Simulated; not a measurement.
# NH2 on the 1x1 (111) surface of fcc Al, one in a 2x2 cell, started at the site 'bridge Al-Al (span 2.9 Å)'

Calculation: r2SCAN, at the PBE geometry and the start's symmetry (plane waves to 500 eV, PAW).

Set-up: 19 atoms, 7.0 Å thick at the start under the adsorbate (thin: gaps and levels are the slab's own); mesh 6x6x1; 0.1 eV smearing; dipole correction on; single point; no symmetry held, on the structure that PBE left; spin-polarised, no spin-orbit, no U, no dispersion correction. The starting moment vanished. The program's check for a lower electronic state was not made. At the end it is bonded to 2 Al. In PBE it is, or lies within 0.03 eV of, the lowest of the starts that converged; the order may differ at this level.

- adsorption energy against NH3(g) − ½ H2(g) at the same level: -0.49 eV
- work function of the top face: 2.66 eV
- change of the work function: -1.42 eV
- change of the step from the bottom to the top vacuum level, against the clean slab: -1.46 eV
- height of the binding atom over the mean of the host atoms within 0.3 Å of the top one: 153.8 pm
- magnetic moment of the cell: 0.00 μB
- nearest host atoms of the binding atom: Al at 2.03 Å, Al at 2.03 Å, Al at 3.13 Å
- cost: around 7 core-minutes (rough)

A negative adsorption energy means that the adsorbate is more stable on the surface than in its reference.
